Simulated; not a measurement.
# CoP (space group Pnma, No. 62; non-magnetic)

```cif
data_Co4P4
_chemical_formula_sum 'Co4 P4'
_space_group_name_H-M_alt 'P 1'
_space_group_IT_number 1
_cell_length_a 4.99962
_cell_length_b 3.23499
_cell_length_c 5.46863
_cell_angle_alpha 90.000
_cell_angle_beta 90.000
_cell_angle_gamma 90.000
loop_
_space_group_symop_operation_xyz
  'x, y, z'
loop_
_atom_site_label
_atom_site_type_symbol
_atom_site_fract_x
_atom_site_fract_y
_atom_site_fract_z
_atom_site_occupancy
Co1 Co 0.50173 0.25000 0.69556 1
Co2 Co 0.49827 0.75000 0.30444 1
Co3 Co 0.99827 0.75000 0.19556 1
Co4 Co 0.00173 0.25000 0.80444 1
P1 P 0.69008 0.25000 0.08278 1
P2 P 0.30992 0.75000 0.91722 1
P3 P 0.80992 0.75000 0.58278 1
P4 P 0.19008 0.25000 0.41722 1
```

All numbers come from an electronic-structure code, PBEsol, PAW, cutoff 420 eV, without spin-orbit coupling. Settings: 9×14×9 k-points, 0.05 eV Fermi–Dirac smearing.

| Property | Result |
|---|---|
| Volume per atom | 11.06 Å³ |
| Density | 6.75 g/cm³ |
| Band gap | zero |
| Total energy | -2917.235 eV/atom (σ→0; compares only within this code and set-up) |

Whether these cells are dynamically stable was not tested. Starting moments died away, wholly or in part, for the base; another magnetic solution may exist. All final runs are without spin polarisation.
